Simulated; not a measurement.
Consider CdGeAs2 in the chalcopyrite structure (space group I-42d, No. 122; a = 5.9420 Å, c = 11.3119 Å). Axes: x, y, z lie along a, b, c of the conventional cell.

Method: PBEsol, PAW, 420 eV (without spin-orbit coupling).

One thing is altered: the cell is scaled by 1.0300 in all directions, atoms relaxed at fixed cell.

Question: Predict the stress tensor and what it implies for the stiffness.

Answer: Stress of the strained cell less that of the base (GPa, compression positive):
```
  -4.44    0.00    0.00
   0.00   -4.44    0.00
   0.00    0.00   -4.26
```

Then B = −ΔP/(ΔV/V₀) with ΔV/V₀ = 0.0927 gives secant stiffness values (nonlinear terms included at this strain): B (at held cell shape, above the free-shape value) ≈ 47 GPa.

As a check, the harmonic strain energy −½ V₀ Δσ:ε is 31 meV/atom; the computed energy rise is 34 meV/atom.

No phonon test of stability was made.
